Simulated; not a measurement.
The parent structure is InP in the zinc blende structure (space group F-43m, No. 216; a = 5.9594 Å). Axes: x, y, z lie along the cube axes.

The values are results of PBE (plane waves to 420 eV, PAW, no SOC), not measurements.

Base values:

- Valley order = Γ 0.44 eV; L along ⟨111⟩ 1.38 eV; X along ⟨100⟩ 1.85 eV
- Valence-band top at Γ = 0.00, 0.00, 0.00 eV

The change: a pure shear with ε_xy = ε_yx = 0.0122, atoms relaxed at fixed cell.

Task: Predict the new valley order, valence-band top at Γ and stress.

Result: The valley order (the lowest conduction-band minima on the path, energy above the VBM, named in the base's zone) becomes Γ 0.36 eV; L along [1-1-1] 1.21 eV; L along [111] 1.41 eV; X along [001] 1.71 eV (base: Γ 0.44 eV; L along ⟨111⟩ 1.38 eV; X along ⟨100⟩ 1.85 eV); the valence-band top at Γ (three highest levels, from the VBM) changes from 0.00, 0.00, 0.00 eV to 0.00, -0.08, -0.14 eV; the stress (xx, yy, zz, yz, xz, xy; compression positive) is (0.02, 0.02, 0.00, 0.00, 0.00, -1.01) GPa.

The levels and masses belong to the bands next to the band gap. The cells carry an imposed strain or load. Whether these cells are dynamically stable was not tested.

The program is an electronic-structure code.
